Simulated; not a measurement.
Start of a relaxation of (AlP)1/(MgS)1 wurtzite (11-20) superlattice on MgS (AlP and MgS held in this type, which need not be the stable form):

```xyz
8
Lattice="7.0225 0.0000 0.0000 0.0000 6.4928 0.0000 0.0000 0.0000 3.9465" Properties=species:S:1:pos:R:3 pbc="T T T"
Al     0.0000     0.0000     0.0000
P      0.0000     2.4413     0.0000
Al     4.6817     3.2464     0.0000
P      4.6817     5.6877     0.0000
Mg     3.5113     0.0000     1.9733
S      3.5113     2.4413     1.9733
Mg     1.1704     3.2464     1.9733
S      1.1704     5.6877     1.9733
```

The numbers are results of PBE (plane waves to 420 eV, PAW), not measurements. No spin–orbit coupling. Its k-point mesh 4×4×6, Fermi–Dirac width 0.01 eV.

Held fixed: cell quantities a, b, angles; free forces relaxed under 0.02 eV/Å.

**Question.** What does it relax into, and how much energy is released?

**Answer.** The energy falls by 0.424 eV, and the end has space group Pmc2_1, which the start had and the run cannot lower.

```xyz
8
Lattice="7.0225 0.0000 0.0000 0.0000 6.4928 0.0000 0.0000 0.0000 3.9368" Properties=species:S:1:pos:R:3 pbc="T T T"
Al    -0.1307     0.0054     0.0000
P     -0.0766     2.3338     0.0000
Al     4.8124     3.2518     0.0000
P      4.7583     5.5802     0.0000
Mg     3.5601     0.0029     1.9684
S      3.5818     2.5404     1.9684
Mg     1.1215     3.2493     1.9684
S      1.0999     5.7868     1.9684
```
